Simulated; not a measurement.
Short convergence ladders for ZnF2 (P4_2/mnm, 6 atoms in the cell)

```
CELL_PARAMETERS angstrom
      4.67650     0.00000     0.00000
      0.00000     4.67650     0.00000
      0.00000     0.00000     3.11435
ATOMIC_POSITIONS crystal
  Zn 0.00000 0.00000 0.00000
  Zn 0.50000 0.50000 0.50000
  F  0.30300 0.30300 0.00000
  F  0.80300 0.19700 0.50000
  F  0.19700 0.80300 0.50000
  F  0.69700 0.69700 0.00000
```

Base method: LDA (PW92), default PAW files made with PBE (plane waves).

Base settings: basis.ecutwfc = 420 eV; kpoints.mp_grid.grid = 5 5 8; hamiltonian.xc = lda; hamiltonian.pseudopotentials = {kind: paw} (the program's default PAW files); scf.occupations.method = fermi_dirac; scf.occupations.width = 0.01 eV.

The count of work is k-points × plane waves × bands × iterations; it is no time. Core times come from one kind of shared machine, to one figure; runs under 30 s give none.

**The force threshold of a relaxation**

On ZnF2 (Cmm2, 6 atoms in the cell): one atom moved by 0.15 angstrom.

In this ladder: relax = atoms.

The mesh stays at the base's, so the ladder's end is converged at best in this setting alone.

Only quantities that move along the ladder and can be compared are tabulated.

```csv
relax.f_tol,largest force left (eV/Å),relaxation steps,core time / last (rough)
0.2 eV/Å,0.0133,4,0.5
0.05 eV/Å,0.0138,4,0.5
0.02 eV/Å,0.0143,4,0.5
0.005 eV/Å,0.0003,7,0.9
0.001 eV/Å,0.0003,7,1
```

Coarsest relax.f_tol that holds the largest force left within 0.005 eV/Å of the last step, with all finer ones: 0.005 eV/Å; the step before is off by 0.014 eV/Å.

**The size of the supercell around a displaced atom**

On ZnF2 (P4_2/mnm, 12 atoms in the cell), and larger cells.

Steps: 2 x 1 x 1 supercell, one F atom moved by 0.02 angstrom along z; 2 x 2 x 1 supercell, one F atom moved by 0.02 angstrom along z; and so on, with the mesh thinned in proportion.

Only quantities that move along the ladder and can be compared are tabulated.

| atoms | largest change of a force by the displacement (eV/Å) | count of work / last | core time / last (rough) |
|---|---|---|---|
| 12 | 0.0948 | 0.27 | 0.3 |
| 24 | 0.0950 | 0.47 | 0.5 |
| 48 | 0.1292 | 1.0 | 1 |

Smallest size that holds the largest change of a force by the displacement within 0.005 eV/Å: not settled: the last two steps still differ by 0.034 eV/Å, over half the tolerance, so the ladder does not show it.

On the base run: the starting cell has typed, rounded lattice constants, without a prior relaxation at this level. Its lattice was rescaled by up to half a per cent. In the base run, with a pressure of about -4 GPa the cell is away from its equilibrium volume at this level.

Keys are those of the program.
